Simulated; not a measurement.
Structure of molten silicon (Si₆₄) (periodic cell): The frame is taken from the liquid, at a set temperature of 1900 K (mean kinetic temperature of the stretch 1832 K), run with the CHGNet potential and a short-range wall. The volume is set by the preparation, not predicted. It is a model cell: composition and starting density were chosen by hand, and all elements were melted together. Levels lie close to the Fermi energy in this frame, and no moments were tried. The stretch lasted under a few ps.

```yaml
crystal:
  lattice:
    - [11.05527, 0.00000, 0.00000]
    - [0.00000, 11.05527, 0.00000]
    - [0.00000, 0.00000, 11.05527]
  atoms:
    - { symbol: Si, position: [0.44771, 0.08838, 0.61166] }
    - { symbol: Si, position: [0.69759, 0.60226, 0.06258] }
    - { symbol: Si, position: [0.68522, 0.18414, 0.97538] }
    - { symbol: Si, position: [0.62586, 0.18044, 0.35545] }
    - { symbol: Si, position: [0.77345, 0.46653, 0.53587] }
    - { symbol: Si, position: [0.58203, 0.68047, 0.57389] }
    - { symbol: Si, position: [0.75009, 0.29628, 0.69060] }
    - { symbol: Si, position: [0.60287, 0.57470, 0.89143] }
    - { symbol: Si, position: [0.18384, 0.36578, 0.61393] }
    - { symbol: Si, position: [0.30522, 0.91877, 0.59547] }
    - { symbol: Si, position: [0.86670, 0.24356, 0.92309] }
    - { symbol: Si, position: [0.55534, 0.11267, 0.12707] }
    - { symbol: Si, position: [0.62727, 0.96662, 0.43558] }
    - { symbol: Si, position: [0.06830, 0.74547, 0.28314] }
    - { symbol: Si, position: [0.15499, 0.42195, 0.38496] }
    - { symbol: Si, position: [0.15035, 0.84906, 0.74159] }
    - { symbol: Si, position: [0.30853, 0.56164, 0.56904] }
    - { symbol: Si, position: [0.03696, 0.12826, 0.80240] }
    - { symbol: Si, position: [0.53664, 0.07161, 0.87678] }
    - { symbol: Si, position: [0.82455, 0.36514, 0.35623] }
    - { symbol: Si, position: [0.37934, 0.53447, 0.36317] }
    - { symbol: Si, position: [0.11678, 0.02022, 0.99850] }
    - { symbol: Si, position: [0.00089, 0.15604, 0.15804] }
    - { symbol: Si, position: [0.78596, 0.72558, 0.84162] }
    - { symbol: Si, position: [0.78176, 0.11426, 0.19943] }
    - { symbol: Si, position: [0.85474, 0.61174, 0.32980] }
    - { symbol: Si, position: [0.18674, 0.82347, 0.45512] }
    - { symbol: Si, position: [0.15400, 0.65325, 0.71102] }
    - { symbol: Si, position: [0.92130, 0.65251, 0.02881] }
    - { symbol: Si, position: [0.27068, 0.81039, 0.95466] }
    - { symbol: Si, position: [0.64143, 0.35865, 0.24951] }
    - { symbol: Si, position: [0.65588, 0.90283, 0.99453] }
    - { symbol: Si, position: [0.27106, 0.30577, 0.10019] }
    - { symbol: Si, position: [0.54212, 0.83711, 0.27023] }
    - { symbol: Si, position: [0.21991, 0.17940, 0.68282] }
    - { symbol: Si, position: [0.46050, 0.41218, 0.83037] }
    - { symbol: Si, position: [0.98106, 0.75872, 0.57997] }
    - { symbol: Si, position: [0.25206, 0.47975, 0.85554] }
    - { symbol: Si, position: [0.81673, 0.81905, 0.46006] }
    - { symbol: Si, position: [0.58270, 0.28304, 0.55730] }
    - { symbol: Si, position: [0.75424, 0.92758, 0.25563] }
    - { symbol: Si, position: [0.47032, 0.90333, 0.73201] }
    - { symbol: Si, position: [0.25604, 0.50177, 0.18693] }
    - { symbol: Si, position: [0.51037, 0.48555, 0.61291] }
    - { symbol: Si, position: [0.95724, 0.58255, 0.72051] }
    - { symbol: Si, position: [0.81420, 0.01917, 0.84755] }
    - { symbol: Si, position: [0.40494, 0.23942, 0.93006] }
    - { symbol: Si, position: [0.30546, 0.08291, 0.05087] }
    - { symbol: Si, position: [0.05507, 0.40365, 0.16292] }
    - { symbol: Si, position: [0.34283, 0.89376, 0.19596] }
    - { symbol: Si, position: [0.41502, 0.06787, 0.40967] }
    - { symbol: Si, position: [0.88967, 0.49980, 0.89361] }
    - { symbol: Si, position: [0.63810, 0.56336, 0.24671] }
    - { symbol: Si, position: [0.68286, 0.08371, 0.69552] }
    - { symbol: Si, position: [0.13008, 0.04930, 0.50587] }
    - { symbol: Si, position: [0.90063, 0.06770, 0.56258] }
    - { symbol: Si, position: [0.01756, 0.95377, 0.28788] }
    - { symbol: Si, position: [0.39509, 0.75336, 0.45826] }
    - { symbol: Si, position: [0.99227, 0.50426, 0.48180] }
    - { symbol: Si, position: [0.64765, 0.40385, 0.99781] }
    - { symbol: Si, position: [0.13917, 0.84727, 0.11165] }
    - { symbol: Si, position: [0.42489, 0.35061, 0.24166] }
    - { symbol: Si, position: [0.16157, 0.60448, 0.00812] }
    - { symbol: Si, position: [0.09741, 0.38584, 0.95437] }
```

Level of theory: PBE, scalar-relativistic without spin-orbit coupling (plane waves to 420 eV, PAW). Sampling: one k-point at (1/4, 1/4, 1/4); Fermi-Dirac width 0.1 eV; no spin polarisation. One k-point is coarse where levels lie close to the Fermi energy, as here: forces can move by some tenths of an eV/Å on a denser mesh.

Task: What static pressure (without the ions' kinetic part) does the frame have on this sampling and cutoff?

Result: -2.86 GPa

Task: What forces act on the atoms?

Result: 
```csv
atom,Fx,Fy,Fz
Si1,0.38,1.40,1.21
Si2,1.76,1.56,0.33
Si3,-0.58,0.20,0.81
Si4,-0.36,-0.75,0.80
Si5,-0.14,0.05,0.63
Si6,0.46,0.77,0.02
Si7,0.70,-0.24,0.22
Si8,-0.84,0.97,-2.71
Si9,-0.17,1.77,-0.70
Si10,-0.18,0.15,0.71
Si11,2.34,0.75,-1.03
Si12,-0.27,-0.53,0.56
Si13,-0.02,0.12,0.49
Si14,-0.71,-0.88,0.18
Si15,0.99,-0.38,0.14
Si16,0.09,1.88,0.56
Si17,-0.49,-0.47,0.27
Si18,-0.57,-0.51,0.24
Si19,-0.26,-0.88,-0.36
Si20,1.02,0.03,0.00
Si21,0.13,0.02,-0.37
Si22,-1.63,1.27,-0.94
Si23,-0.29,-0.22,-0.16
Si24,0.20,-0.29,0.49
Si25,0.65,2.32,-0.99
Si26,0.03,0.55,0.26
Si27,-1.56,-0.53,-1.06
Si28,1.33,-2.66,0.05
Si29,-0.21,0.83,0.45
Si30,0.31,-0.31,-0.93
Si31,-0.38,-0.10,-1.72
Si32,0.14,0.40,-0.05
Si33,0.17,-0.99,-0.68
Si34,-0.22,-0.28,-0.04
Si35,0.56,-1.48,-0.09
Si36,0.41,1.33,-0.76
Si37,0.88,0.04,0.38
Si38,0.47,0.51,-1.31
Si39,-0.72,0.27,-0.71
Si40,-0.65,-0.33,-0.01
Si41,0.23,-2.50,0.25
Si42,0.58,-0.37,0.34
Si43,-0.34,1.49,-0.09
Si44,-0.46,-0.98,0.63
Si45,-0.21,0.53,-1.49
Si46,0.28,-0.56,0.71
Si47,-0.38,-0.56,0.43
Si48,0.99,-0.30,1.05
Si49,-0.43,-0.85,0.97
Si50,-0.19,1.05,-0.33
Si51,-0.13,-0.42,-1.73
Si52,-0.26,-1.87,0.37
Si53,-0.53,1.61,2.43
Si54,0.01,0.23,-1.19
Si55,-0.28,-0.17,-0.10
Si56,0.20,-0.35,0.61
Si57,-0.36,1.11,0.42
Si58,0.53,-0.38,-0.23
Si59,-1.08,0.54,0.75
Si60,0.22,-2.01,0.57
Si61,-0.16,-0.51,0.99
Si62,0.13,-0.23,0.39
Si63,-0.02,0.81,0.54
Si64,-1.10,-0.68,-0.50
```
(forces in eV/Å)
